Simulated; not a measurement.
The parent structure is an 18-atom supercell of TaSi2 (space group P6_222, No. 180; a = 4.7588 Å, c = 6.5606 Å) at its relaxed geometry.

All numbers come from Kohn–Sham DFT with the PBEsol functional, run with PAW and 420 eV plane waves, no spin-orbit coupling.

One neutral defect a cell, atoms relaxed at fixed cell.

One change was made to it. Results:

| quantity | base | after |
|---|---|---|
| largest displacement of a host atom from its site in the perfect cell | – | 0.15 Å |
| pressure | 0.0 GPa | -3.2 GPa |

### Question
Which change produced these results?
A. Ta vacancy
B. Si vacancy
C. Ta on a Si site (antisite)
D. Si interstitial (started 1.71 Å from the nearest host atom)

### Answer
A, Ta vacancy. For comparison, the pressure in the other runs: Ta on a Si site (antisite) gives 6.3 GPa; Si interstitial (started 1.71 Å from the nearest host atom) gives 14.6 GPa; Si vacancy gives -1.5 GPa.

In so small a cell the defect repeats every few ångströms: this is an ordered compound, not a dilute defect. The Si vacancy started from the unshaken host sites, in a cell without symmetry; the other defects started slightly shaken. The final runs are not spin-polarised. An odd electron count without spin: Ta5Si12 and Ta7Si11.
